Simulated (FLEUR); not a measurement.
**A short convergence ladder for Ho (P-3m1, 2 atoms in the cell)**

```yaml
crystal:
  lattice:
    - [1.79537, -3.10967, 0.00000]
    - [1.79537, 3.10967, 0.00000]
    - [0.00000, 0.00000, 5.63686]
  atoms:
    - { symbol: Ho, position: [0.33333, 0.66667, 0.25887], spin: 4.0 }
    - { symbol: Ho, position: [0.66667, 0.33333, 0.75000], spin: 4.0 }
```
(The spins are starting values, not results.)

Base method: PBE, all-electron FLAPW (FLEUR), scalar-relativistic valence run with FLEUR.

Base settings: Kmax = 3.8 1/bohr; GmaxXC = 15.2 1/bohr; xcFunctional = pbe; jspins = 2; l_soc = F; mode = hist; fermiSmearingEnergy = 0.00367493 Htr; mesh (inpgen div1-3) = 4 4 2; inpgen gamma flag = true; Gmax = 15.2 1/bohr.

Core times come from one kind of shared machine, to one figure; runs under 30 s give none.

**The basis cutoff**

Moved along: Gmax, GmaxXC.

The second cell is the first with its lattice scaled by 0.98.

The mesh stays at the base's, so the ladder's end is converged at best in this setting alone.

Only quantities that move along the ladder and can be compared are tabulated.

The magnetic state is not the same in all runs (site moments differ, or a search went on to a lower state), so steps between rows are not convergence errors alone.

| Kmax | free energy less the last step's (meV/atom) | energy of the compressed cell less the first (meV/atom) | largest difference of a force vector from the last step's (eV/Å) | net moment (μB/atom) | core time / last (rough) |
|---|---|---|---|---|---|
| 2.25 1/bohr | 10348.85 | -147.58 | 0.097 | 2.773 | 0.4 |
| 2.55 1/bohr | 2832.19 | -158.80 | 0.104 | 3.254 | 0.3 |
| 2.82 1/bohr | 914.99 | 13.83 | 0.031 | 3.325 | 0.5 |
| 3.18 1/bohr | 197.45 | 14.48 | 0.006 | 3.353 | 1.0 |
| 3.6 1/bohr | 23.07 | 20.86 | 0.001 | 3.372 | 0.9 |
| 3.8 1/bohr | 0.00 | 21.80 | 0.000 | 3.376 | 1 |

Coarsest Kmax that holds the energy of the compressed cell less the first within 2 meV/atom of the last step, with all finer ones: 3.6 1/bohr; the step before is off by 7.3 meV/atom.

Coarsest Kmax that holds the net moment within 0.01 μB/atom of the last step, with all finer ones: 3.6 1/bohr; the step before is off by 0.022 μB/atom.

Coarsest Kmax that holds the forces within 0.005 eV/Å of the last step, with all finer ones: 3.6 1/bohr; the step before is off by 0.006 eV/Å.

On the base run: the starting cell has typed, rounded lattice constants, without a prior relaxation at this level. Its lattice was rescaled by up to half a per cent. One atom was moved a little off its site on purpose. The magnetic order is the one reached from the typed start; others were not searched systematically. With U or open f shells several self-consistent states can exist. The f electrons are in the valence without U or exact exchange, which can misplace them near the Fermi level. Spin-orbit terms, which matter for f shells, are left out. Values depend on the basis (sphere radii, cutoffs, local orbitals), which need not be converged.
